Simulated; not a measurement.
System: MgCO₃ (R-3c, No. 167). Method: r²SCAN (plane waves, PAW).

Run with plane-wave cutoff 560 eV, 10×10×10 k mesh, Fermi–Dirac smearing 0.01 eV, scalar-relativistic PAW data made under PBE.

Computed points:

```csv
V (Å³/atom),E − E_lowest (meV/atom),P (GPa)
8.905,5.63,5.07
9.091,1.35,2.39
9.277,0.00,-0.01
9.462,1.28,-2.15
9.648,4.89,-4.06
```

**Question.** Estimate the bulk modulus and its pressure derivative from these points.

**Answer.** V0 = 9.276 Å³/atom, B0 = 113 GPa, B′ = 4.6 (fit to the energies at full precision).

Shape and atoms are relaxed at each volume.

Note: the bulk modulus comes from volumes at which shape and atoms were relaxed.

The computed numbers hold no vibrational or temperature effects.

The result took very roughly 28 core-minutes.
